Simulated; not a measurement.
What uniaxial stress, 1 GPa tension along z does to NiS2

The parent structure is NiS2 (space group Pnnm, No. 58; a = 4.523 Å, b = 5.488 Å, c = 3.481 Å; non-magnetic; a cell from a computed database, its experimental status unchecked). Axes: x, y, z lie along a, b, c of the conventional cell.

One thing is altered: uniaxial stress, 1 GPa tension along z, with the cell and atoms free to relax against it.

Calculations: PBEsol (PAW; 420 eV plane waves; no SOC). Settings: 10×9×13 k-points, 0.05 eV Fermi–Dirac smearing.

The space group stays Pnnm (No. 58) and the shortest interatomic distance stays essentially unchanged (2.099 Å against 2.098 Å). The energy goes up by 0.4 meV/atom and the band gap is still zero. The strain response (xx, yy, zz) amounts to (−0.18, −0.29, +0.83) % (rough).

Without a gap, meshes like the base's 10×9×13 leave anisotropic stresses uncertain by several tenths of a GPa, and small strain energies with them. Stability under load was not tested beyond the relaxation. Starting moments died away, wholly or in part, for the base; another magnetic solution may exist. The base started in P2_1 and relaxed to Pnnm at this level. All final runs are without spin polarisation. NiS2 has a high density of states at the Fermi level and may be magnetic at this level.
